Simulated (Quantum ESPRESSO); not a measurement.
Troubleshooting Quantum ESPRESSO: a failed run on CdI2 (P-3m1, 9 atoms in the cell). The aim is a self-consistent single point with DFT, PBE, plane waves, GBRV 1.5 ultrasoft (PBE) pseudopotentials.

Cell that was meant: a = 4.2458 Å, b = 4.2458 Å, c = 21.6284 Å, α = 90.00°, β = 90.00°, γ = 120.00°.

Part of the input:

```fortran
 ecutrho = 200,
 occupations = 'fixed',
 nbnd = 43,
 input_dft = 'XC-000I-000I-101L-130L-000I-000I',
/
&electrons
 conv_thr = 1.0e-11,
```

Output (repeated stretches shortened):

```
 %%%%%%%%%%%%%%%%%%%%%%%%%%%%%%%%%%%%%%%%%%%%%%%%%%%%%%%%%%%%%%%%%%%%%%%%%%%%%%
     Error in routine matching_shortIDs (1):
     libxc needed for this functional, but it is not linked
 %%%%%%%%%%%%%%%%%%%%%%%%%%%%%%%%%%%%%%%%%%%%%%%%%%%%%%%%%%%%%%%%%%%%%%%%%%%%%%

     stopping ...
```

Q: Read the log: what does the program object to, and what is the fix?

A: The fault is a functional requested from a library missing from this build. The codes 101L and 130L ask for Libxc's versions of PBE exchange and correlation, and this build has no Libxc. To fix it, use the built-in PBE, or a build with Libxc. The program stopped before any SCF iteration.

An input that runs soundly differs in these lines (not the only fix; some lines may just follow from the change or write a value another way):
```diff
- input_dft = 'XC-000I-000I-101L-130L-000I-000I',
```

With that input, the run converged in 13 iterations: free energy E − TS -10047.1661 eV; top of the valence band (on the code's own zero) 3.54 eV; gap on the k-point mesh 2.33 eV; pressure 1.80 GPa; largest force (vector length) 0.255 eV/Å (DFT, PBE, plane waves, GBRV 1.5 ultrasoft (PBE) pseudopotentials).

On the sound input: the starting cell comes from a database of computed structures (which also holds hypothetical and non-ambient phases and stackings), without a prior relaxation at this level. Its lattice was rescaled by a random factor within 2.5 % of one. Spin-orbit coupling is off.
